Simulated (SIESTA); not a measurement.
Worked example: self-consistent single point of the (100) slab of CoSi2 (cut from a parent of space group no. 225; 12 atoms in the cell) in SIESTA.

Level of theory: SIESTA with VDW LMKLL, numerical atomic orbitals TZP, PseudoDojo PBE standard norm-conserving potentials (rewritten from UPF to PSML).

```yaml
crystal:
  lattice:
    - [3.73458, 0.00000, 0.00000]
    - [-3.73458, 3.73458, 0.00000]
    - [0.00000, 0.00000, 23.29750]
  atoms:
    - { symbol: Co, position: [0.00000, 0.00000, 0.47150] }
    - { symbol: Co, position: [0.00000, 0.50000, 0.35747] }
    - { symbol: Co, position: [0.00000, 0.00000, 0.69954] }
    - { symbol: Co, position: [0.00000, 0.50000, 0.58552] }
    - { symbol: Si, position: [0.50000, 0.00000, 0.30046] }
    - { symbol: Si, position: [0.50000, 0.50000, 0.30046] }
    - { symbol: Si, position: [0.50000, 0.50000, 0.41448] }
    - { symbol: Si, position: [0.50000, 0.00000, 0.41448] }
    - { symbol: Si, position: [0.50000, 0.00000, 0.52851] }
    - { symbol: Si, position: [0.50000, 0.50000, 0.52851] }
    - { symbol: Si, position: [0.50000, 0.50000, 0.64253] }
    - { symbol: Si, position: [0.50000, 0.00000, 0.64253] }
```

Reference input (self-consistent single point, DFT, LDA PW92, numerical atomic orbitals TZP, PseudoDojo LDA standard norm-conserving potentials (rewritten from UPF to PSML)): XC.functional = LDA; XC.authors = PW92; potentials = PseudoDojo LDA standard; PAO.BasisSize = TZP; PAO.EnergyShift = 0.01 Ry; MeshCutoff = 300 Ry; kgrid.MonkhorstPack = 9 9 1; OccupationFunction = MP; OccupationMPOrder = 0; ElectronicTemperature = 272 meV; Slab.DipoleCorrection = vacuum; MaxSCFIterations = 150. This run's input differs from it in these lines:

```diff
@@ -1,2 +1,2 @@
-# files in the folder: Co.psml Si.psml (PseudoDojo LDA standard)
+# files in the folder: Co.psml Si.psml (PseudoDojo PBE standard)
 SystemName  CoSi2
@@ -32,4 +32,4 @@
 
-XC.functional                LDA
-XC.authors                   PW92
+XC.functional                VDW
+XC.authors                   LMKLL
 PAO.BasisSize                TZP
```

Log, with long lists cut:

```
        iscf     Eharris(eV)        E_KS(eV)     FreeEng(eV)     dDmax    Ef(eV) dHmax(eV)
   scf:    1   -17155.414667   -17497.906394   -17498.238195  1.693444 -3.460166107.619591
Dipole moment in unit cell =      -0.0000      -0.0000    -420.6882 D
Electric field for dipole correction =     0.000000     0.000000    48.775084 eV/Ang/e
   scf:    2      250.544654   -12054.430514   -12054.756854  2.149725 -2.934057589.210873
Dipole moment in unit cell =      -0.0000      -0.0000     -53.5094 D
Electric field for dipole correction =     0.000000     0.000000     6.203946 eV/Ang/e
   [... lines left out ...]
   scf:   26   -17644.365677   -17644.365677   -17644.608824  0.000013 -4.209436  0.000688
Dipole moment in unit cell =       0.0000       0.0000       0.5170 D
Electric field for dipole correction =    -0.000000    -0.000000    -0.059938 eV/Ang/e
   scf:   27   -17644.365677   -17644.365677   -17644.608824  0.000016 -4.209450  0.000772
Dipole moment in unit cell =       0.0000       0.0000       0.5167 D
Electric field for dipole correction =    -0.000000    -0.000000    -0.059905 eV/Ang/e
   scf:   28   -17644.365676   -17644.365676   -17644.608824  0.000007 -4.209434  0.000799
SCF Convergence by DM+H criterion
max |DM_out - DM_in|         :     0.0000074526
max |H_out - H_in|      (eV) :     0.0007992350
SCF cycle converged after 28 iterations

Using DM_out to compute the final energy and forces
Dipole moment in unit cell =       0.0000       0.0000       0.5167 D
Electric field for dipole correction =    -0.000000    -0.000000    -0.059905 eV/Ang/e

siesta: E_KS(eV) =           -17644.3657

siesta: E_KS - E_eggbox =    -17644.3657

siesta: Atomic forces (eV/Ang):
     1   -0.000000    0.000001   -0.034733
     2   -0.000001    0.000001    0.137280
     3   -0.000000    0.000000   -0.624599
     4   -0.000001    0.000001   -0.132098
     5   -0.000000   -0.000000   -0.756402
     6    0.000000    0.000000   -0.756314
     7    0.000000    0.000000   -0.081565
     8    0.000000   -0.000000   -0.081908
   [... lines left out ...]
siesta: FreeEng =    -17644.608824
   [... lines left out ...]

siesta: Cell volume =        324.932277 Ang**3

siesta: Pressure (static):
siesta:                Solid            Molecule  Units
siesta:           0.00039140          0.00026458  Ry/Bohr**3
siesta:           0.03593636          0.02429293  eV/Ang**3
siesta:          57.57640367         38.92156551  kBar

siesta: Electric dipole (a.u.)  =    0.000000    0.000000    0.203279
siesta: Electric dipole (Debye) =    0.000000    0.000000    0.516682
```

The run converged in 28 iterations. Against the reference run the largest force goes from 2.024 to 1.138 eV/Å. The full log also holds: “xc_check: WARNING: Pseudopotential generated with GGA PBE functional”.

The starting cell comes from a database of computed structures (which also holds hypothetical and non-ambient phases and stackings), without a prior relaxation at this level. The slab is cut from that crystal, and its faces are unrelaxed. Its lattice was rescaled in the plane by a random factor within 2.5 % of one. Spin polarisation is off. Values carry the incompleteness of an atom-centred basis. Forces in this geometry exceed 1 eV/Å.

Cost on one core of a shared machine: roughly 7 min.
